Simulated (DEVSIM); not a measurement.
Structure: TiN/AlN/p-Ge capacitor, at 300 K.

Layer 1 from the left is AlN, thickness (nm) 2.20. Layer 2 from the left is Ge, thickness (nm) 4600, Na (cm⁻³) 3.4e16.

Metal gate on the left, work function 4.7 eV. Fixed charge at the semiconductor interface 0 cm⁻² (in units of +e); no interface traps.

Constants are typed, rounded textbook-type inputs, not results; the design itself was drawn at random and stands for no fabricated device. Values at 300 K.

AlN: gap (eV) 6.1, affinity (eV) 1.9, permittivity 8.5. Ge: gap (eV) 0.664, affinity (eV) 4, permittivity 16, Nc (cm⁻³) 1.04e19, Nv (cm⁻³) 6e18.

Model (solved in DEVSIM): 1D Poisson equation in equilibrium, Boltzmann statistics, complete ionisation; no quantum confinement or tunnelling. Metal contacts follow the ideal Schottky-Mott rule: no Fermi-level pinning, no interface dipoles.

Task: What does the simulation give for the flat-band voltage, the threshold voltage (band bending 2φF), the minimum of the low-frequency capacitance?

Result: flat-band voltage 0.17 V; threshold voltage (band bending 2φF) 0.57 V; minimum of the low-frequency capacitance 0.119 μF/cm².
